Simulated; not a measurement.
```xyz
18
Lattice="3.8914 0.0000 0.0000 -1.9457 3.3701 0.0000 0.0000 0.0000 28.6609" Properties=species:S:1:pos:R:3 pbc="T T T"
Al     0.0000     0.0000     0.0049
P      0.0000     0.0000     2.3963
Al     0.0000     4.4934     3.1893
P      0.0000     4.4934     5.5740
Al     0.0000     2.2467     6.3695
P      0.0000     2.2467     8.7549
Al     0.0000     0.0000     9.5506
P      0.0000     0.0000    11.9360
Al     0.0000     4.4934    12.7314
P      0.0000     4.4934    15.1164
Al     0.0000     2.2467    15.9173
P      0.0000     2.2467    18.3084
Al     0.0000     4.4934    19.1070
P      0.0000     4.4934    21.4974
Al     0.0000     2.2467    22.2965
P      0.0000     2.2467    24.6876
Al     0.0000     4.4934    25.4807
P      0.0000     4.4934    27.8650
```

Level of theory: PBE (plane waves to 420 eV, PAW). Scalar-relativistic, without spin–orbit coupling; PBE gaps are too small against experiment. Its k-point mesh 9×9×2, Fermi–Dirac width 0.01 eV.

### Question
Which polytype is this, and how does it compare with the cubic form?

### Answer
AlP 9H (hcccchhhc), stacking ACBACBCBC, hexagonality 44 %, space group P3m1 (a stacking that need not occur in nature); +1.5 meV/atom against 3C, layer spacing over a = 0.8183 (ideal 0.8165).
